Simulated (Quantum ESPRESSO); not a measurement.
A self-consistent single point of Sn₇Pd₅ (C2, 12 atoms in the cell) with Quantum ESPRESSO

Computed with PBEsol, GBRV 1.5 ultrasoft (PBESOL) pseudopotentials (plane waves; Quantum ESPRESSO).

This input was run:

```fortran
&control
   calculation = 'scf',
   prefix = 'scf',
   outdir = './work',
   pseudo_dir = './',
   tprnfor = .true.,
   tstress = .true.,
/
&system
   ibrav = 0,
   nat = 12,
   ntyp = 2,
   ecutwfc = 40,
   ecutrho = 320,
   occupations = 'smearing',
   smearing = 'marzari-vanderbilt',
   degauss = 0.0099958,
/
&electrons
   conv_thr = 1.0e-11,
   mixing_beta = 0.3,
/
ATOMIC_SPECIES
Sn   118.7100  sn_pbesol_v1.4.uspp.F.UPF
Pd   106.4200  pd_pbesol_v1.4.uspp.F.UPF
CELL_PARAMETERS angstrom
   6.65473400    -2.20875300     0.00000000
   6.65473400     2.20875300     0.00000000
  -3.55954700     0.00000000     9.07212600
ATOMIC_POSITIONS angstrom
Sn    8.68276826    0.04726731    3.45167178
Sn    1.06715274    0.04726731    5.62045422
Sn    7.12419653   -0.01506370    7.99689763
Sn    2.62572447   -0.01506370    1.07522837
Sn    3.81320082   -0.03383810    7.47552254
Sn    5.93672018   -0.03383810    1.59660345
Sn    4.87496050    1.48291259    4.53606300
Pd   10.89420845   -0.02434046    1.76389346
Pd   -1.14428745   -0.02434046    7.30823254
Pd    9.33481551    0.03003904    6.17349102
Pd    0.41510549    0.03003904    2.89863498
Pd    6.65473400    2.13219762    0.00000000
K_POINTS automatic
5 5 2  0 0 0
```

Output, abridged:

```
     Message from routine setup:
     using ibrav=0 with symmetry is DISCOURAGED, use correct ibrav instead
     G-vector sticks info
     --------------------
     sticks:   dense  smooth     PW     G-vecs:    dense   smooth      PW
     Sum        2673    1331    403               174059    61543   10249

     bravais-lattice index     =            0
     lattice parameter (alat)  =      13.2502  a.u.
     unit-cell volume          =    1799.7556 (a.u.)^3
     number of atoms/cell      =           12
     number of atomic types    =            2
     number of electrons       =       178.00
     number of Kohn-Sham states=          107
     kinetic-energy cutoff     =      40.0000  Ry
     charge density cutoff     =     320.0000  Ry
     scf convergence threshold =      1.0E-11
     mixing beta               =       0.3000
     number of iterations used =            8  plain     mixing
     Exchange-correlation= SLA  PW   PSX  PSC
                           (   1   4  10   8   0   0   0)

     crystal axes: (cart. coord. in units of alat)
               a(1) = (   0.949089  -0.315009   0.000000 )
               a(2) = (   0.949089   0.315009   0.000000 )
               a(3) = (  -0.507657   0.000000   1.293854 )

     reciprocal axes: (cart. coord. in units 2 pi/alat)
               b(1) = (  0.526821 -1.587255  0.206704 )
               b(2) = (  0.526821  1.587255  0.206704 )
               b(3) = ( -0.000000  0.000000  0.772885 )

     ./sn_pbesol_v1.4.uspp.F.UPF
     Pseudo is Ultrasoft + core correction, Zval = 14.0
     Using radial grid of  891 points,  6 beta functions with:
     Q(r) pseudized with  8 coefficients,  rinner =    1.350   1.350   1.350
                                                       1.350   1.350

     ./pd_pbesol_v1.4.uspp.F.UPF
     Pseudo is Ultrasoft + core correction, Zval = 16.0
     Using radial grid of  887 points,  6 beta functions with:
     Q(r) pseudized with  8 coefficients,  rinner =    1.130   1.130   1.130
                                                       1.130   1.130

     atomic species   valence    mass     pseudopotential
     Sn               14.00   118.71000     Sn( 1.00)
     Pd               16.00   106.42000     Pd( 1.00)

      2 Sym. Ops. (no inversion) found

   Cartesian axes

     site n.     atom                  positions (alat units)
         1        Sn     tau(   1) = (   1.2383240   0.0067412   0.4922725  )
         2        Sn     tau(   2) = (   0.1521958   0.0067412   0.8015811  )
         3        Sn     tau(   3) = (   1.0160427  -0.0021484   1.1405061  )
         4        Sn     tau(   4) = (   0.3744771  -0.0021484   0.1533475  )
         5        Sn     tau(   5) = (   0.5438332  -0.0048259   1.0661483  )
         6        Sn     tau(   6) = (   0.8466865  -0.0048259   0.2277053  )
         7        Sn     tau(   7) = (   0.6952599   0.2114909   0.6469268  )
         8        Pd     tau(   8) = (   1.5537164  -0.0034714   0.2515640  )
         9        Pd     tau(   9) = (  -0.1631966  -0.0034714   1.0422896  )
        10        Pd     tau(  10) = (   1.3313180   0.0042841   0.8804544  )
        11        Pd     tau(  11) = (   0.0592017   0.0042841   0.4133992  )
        12        Pd     tau(  12) = (   0.9490886   0.3040910   0.0000000  )

     number of k points=    18  Marzari-Vanderbilt smearing, width (Ry)=  0.0100
                       cart. coord. in units 2pi/alat
        k(    1) = (   0.0000000   0.0000000   0.0000000), wk =   0.0400000
        k(    2) = (   0.0000000   0.0000000  -0.3864425), wk =   0.0400000
        k(    3) = (   0.1053642   0.3174511   0.0413408), wk =   0.1600000
   [... 15 lines left out ...]

     Dense  grid:   174059 G-vectors     FFT dimensions: (  75,  75, 108)

     Smooth grid:    61543 G-vectors     FFT dimensions: (  54,  54,  75)

     Initial potential from superposition of free atoms

     starting charge     168.4997, renormalised to     178.0000

     negative rho (up, down):  3.912E-01 0.000E+00

     Self-consistent Calculation

     iteration #  1     ecut=    40.00 Ry     beta= 0.30
     Davidson diagonalization with overlap
     ethr =  1.00E-02,  avg # of iterations =  4.6

     negative rho (up, down):  3.791E-01 0.000E+00

     total energy              =   -2088.97507436 Ry
     estimated scf accuracy    <      57.18277266 Ry

     iteration #  2     ecut=    40.00 Ry     beta= 0.30
     Davidson diagonalization with overlap
     ethr =  1.00E-02,  avg # of iterations =  3.0

     negative rho (up, down):  3.845E-01 0.000E+00

     total energy              =   -2103.15041449 Ry
     estimated scf accuracy    <      30.21302361 Ry

     iteration #  3     ecut=    40.00 Ry     beta= 0.30
     Davidson diagonalization with overlap
     ethr =  1.00E-02,  avg # of iterations =  2.3

     negative rho (up, down):  3.859E-01 0.000E+00

     total energy              =   -2105.70539644 Ry
     estimated scf accuracy    <       3.79498712 Ry

   [... 15 blocks of this kind left out ...]

     iteration # 19     ecut=    40.00 Ry     beta= 0.30
     Davidson diagonalization with overlap
     ethr =  1.00E-13,  avg # of iterations =  2.0

     negative rho (up, down):  3.861E-01 0.000E+00

     total energy              =   -2105.94069864 Ry
     estimated scf accuracy    <          2.2E-11 Ry

     iteration # 20     ecut=    40.00 Ry     beta= 0.30
     Davidson diagonalization with overlap
     ethr =  1.00E-13,  avg # of iterations =  1.0

     negative rho (up, down):  3.861E-01 0.000E+00

     End of self-consistent calculation

          k = 0.0000 0.0000 0.0000 (  7723 PWs)   bands (ev):

   -37.7339 -37.7316 -37.6978 -37.6946 -37.6631 -37.6618 -37.6461 -37.6425
   -37.6377 -37.6336 -37.6140 -37.5974 -37.5960 -37.5171 -37.5007  -8.7355
    -8.7283  -8.7010  -8.6965  -8.6831  -8.6645  -8.6619  -8.6477  -8.6454
   [... 11 lines left out ...]

          k = 0.0000 0.0000-0.3864 (  7706 PWs)   bands (ev):

   -37.7340 -37.7316 -37.6979 -37.6944 -37.6631 -37.6618 -37.6461 -37.6425
   -37.6377 -37.6336 -37.6140 -37.5974 -37.5959 -37.5171 -37.5007  -8.7254
    -8.7187  -8.7050  -8.6961  -8.6803  -8.6798  -8.6556  -8.6530  -8.6437
   [... 11 lines left out ...]

   [... 16 blocks of this kind left out ...]

     the Fermi energy is    12.7924 ev

!    total energy              =   -2105.94069864 Ry
     estimated scf accuracy    <          6.5E-12 Ry
     smearing contrib. (-TS)   =       0.00060271 Ry
     internal energy E=F+TS    =   -2105.94130135 Ry

     The total energy is F=E-TS. E is the sum of the following terms:
     one-electron contribution =    -822.68600150 Ry
     hartree contribution      =     539.38361852 Ry
     xc contribution           =    -453.87556797 Ry
     ewald contribution        =   -1368.76335040 Ry

     convergence has been achieved in  20 iterations

     negative rho (up, down):  3.861E-01 0.000E+00

     Forces acting on atoms (cartesian axes, Ry/au):

     atom    1 type  1   force =    -0.00072292   -0.00033559   -0.00088320
     atom    2 type  1   force =     0.00072292   -0.00033559    0.00088320
     atom    3 type  1   force =     0.00391128   -0.00043516    0.00284527
     atom    4 type  1   force =    -0.00391128   -0.00043516   -0.00284527
     atom    5 type  1   force =    -0.00027014   -0.00050498    0.00088233
     atom    6 type  1   force =     0.00027014   -0.00050498   -0.00088233
     atom    7 type  1   force =     0.00000000    0.00472027    0.00000000
     atom    8 type  2   force =     0.00221256   -0.00125342   -0.00145653
     atom    9 type  2   force =    -0.00221256   -0.00125342    0.00145653
     atom   10 type  2   force =    -0.00182050   -0.00014913    0.00319228
     atom   11 type  2   force =     0.00182050   -0.00014913   -0.00319228
     atom   12 type  2   force =     0.00000000    0.00063629    0.00000000

     Total force =     0.010914     Total SCF correction =     0.000009

     negative rho (up, down):  3.861E-01 0.000E+00
          total   stress  (Ry/bohr**3)                   (kbar)     P=      -53.39
  -0.00035059   0.00000000   0.00000209          -51.57        0.00        0.31
  -0.00000000  -0.00039058   0.00000000           -0.00      -57.46        0.00
   0.00000209   0.00000000  -0.00034755            0.31        0.00      -51.13

   JOB DONE.
```

The run converged in 20 iterations.

The starting cell comes from a database of computed structures (which also holds hypothetical and non-ambient phases and stackings), without a prior relaxation at this level. Its lattice was rescaled by a random factor within 2.5 % of one. Spin polarisation is off. With a pressure of about -5 GPa the cell is away from its equilibrium volume at this level.

Cost on one core of a shared machine: roughly 20 min.
